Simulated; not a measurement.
Data:

Host crystal: wurtzite AlN, with a band gap (PBE, scalar-relativistic without spin-orbit coupling).

End structure of SiH3 on the 1x1 (10-10) surface of wurtzite AlN (cut with top plane Al + N), one in a 2x1 cell, started at the site 'hollow Al-Al-N-N':

```xyz
36
Lattice="6.2605 0.0000 0.0000 0.0000 5.0182 0.0000 0.0000 0.0000 28.5000" Properties=species:S:1:pos:R:3 pbc="T T T"
Al     1.5651     5.1306     9.9986
Al     4.6954     5.1306     9.9986
N      1.5651     1.8725     9.7801
N      4.6954     1.8725     9.7801
Al     0.0000     2.4583    10.5517
Al     3.1303     2.4583    10.5517
N      0.0000     4.3731    10.6282
N      3.1303     4.3731    10.6282
Al     0.0000     5.0106    12.4874
Al     3.1303     5.0106    12.4874
N      0.0000     1.8946    12.4474
N      3.1303     1.8946    12.4474
Al     1.5651     2.4809    13.3250
Al     4.6954     2.4809    13.3250
N      1.5651     4.3993    13.3470
N      4.6954     4.3993    13.3470
Al     1.5650     5.0009    15.1608
Al     4.6927     4.9944    15.1747
N      1.5623     1.8928    15.1445
N      4.7028     1.8945    15.1532
Al     0.0119     2.4928    16.0427
Al     3.1245     2.4948    16.0170
N      0.0133     4.4041    16.0605
N      3.1127     4.4029    16.0643
Al    -0.0430     4.9824    17.8939
Al     3.1576     4.9831    17.9133
N      0.0181     1.8755    17.8856
N      3.1303     1.8678    17.8241
Al     1.6027     2.4448    18.7886
Al     4.6855     2.5834    18.5494
N      1.5514     4.3882    18.8069
N      4.6925     4.3655    18.7004
Si     1.3443     4.7171    20.5543
H      2.6383     4.9583    21.2504
H      0.4015     5.8631    20.7793
H      0.6997     3.4818    21.1340
```

Set-up: 36 atoms, 8.9 Å thick at the start under the adsorbate (thin: gaps and levels are the slab's own); mesh 3x4x1; 0.01 eV smearing; dipole correction on; 16 atoms held, the rest relaxed; no symmetry held; spin-polarised, ending with about 0.8 μB a cell; orders that need a larger cell were not tried, no spin-orbit, no U, no dispersion correction. At the end it is bonded to N. In PBE it is, or lies within 0.03 eV of, the lowest of the starts that converged.

A negative adsorption energy means that the adsorbate is more stable on the surface than in its reference.

### Question
Estimate the adsorption energy against SiH4(g) − ½ H2(g) that PBE run with an electronic-structure code returns for this input.

### Answer
-0.18 eV

### Question
What change of the step from the bottom to the top vacuum level, against the clean slab does PBE give?

### Answer
0.35 eV
